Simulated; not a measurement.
Data:

```
TiC
1.0
    2.97203     0.00000     0.00000
    0.00000     2.97203     0.00000
    1.48602    -1.48602     2.19954
Ti C
1 1
Direct
  0.00000   0.00000   0.00000
  0.50000   0.50000   0.00000
```

No spin polarisation.

All numbers come from PBE (plane waves to 420 eV, PAW, no SOC). Settings: 23×23×23 k-points, 0.1 eV Fermi–Dirac smearing.

Estimate the band gap.

Zero.

Predict the pressure (mean of the normal stresses, compression positive).

13.7 GPa.

Estimate the space group.

I4/mmm (No. 139).

The cells carry an imposed strain or load. Stability against distortions was not tested. The final runs are not spin-polarised. The cell was made from TiC in the rock salt structure (space group Fm-3m, No. 225) by this change: biaxial strain −3.00 %, plane normal [001], relaxed out of plane.

The program is a code for electronic structure.
